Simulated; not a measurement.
Functionals compared on OH on monolayer 1H MoS2, one in a 3x3 cell, started at the site 'top S', in the program (plane waves, PAW). The structure was relaxed with PBE; the other rows are single points on it, each with its references at the same level. Cutoff 420 eV (500 eV for r2SCAN). The points keep PBE's geometry, so the relaxation of a polaron and the settling of charge on one site are left out.

Model: 29-atom slab, 2x2x1 mesh, Fermi-Dirac 0.01 eV, dipole correction, 1 atoms held, the rest relaxed; no symmetry held; spin-polarised, ending with about 1.0 μB a cell; orders that need a larger cell were not tried, no spin-orbit, no U, no dispersion correction. At the end it is bonded to S. In PBE it is, or lies within 0.03 eV of, the lowest of the starts that converged. These notes are the PBE run's. RPBE: The program's check for a lower electronic state was not made. r2SCAN: The program's check for a lower electronic state was not made. Adsorption energies are against H2O(g) − ½ H2(g). A negative adsorption energy means that the adsorbate is more stable on the surface than in its reference.

| functional | adsorption energy (eV) | magnetic moment of the cell (μB) | rough cost of the single point |
|---|---|---|---|
| PBE | 2.48 | 1.00 | – |
| RPBE | 2.59 | 1.00 | very roughly 4 core-minutes |
| r2SCAN | [?] | 1.00 | about 9 core-minutes (a rough figure) |

**Question.** Complete the blanks.

**Answer.** 
- r2SCAN, adsorption energy (eV): 2.53

The program is an electronic-structure code.
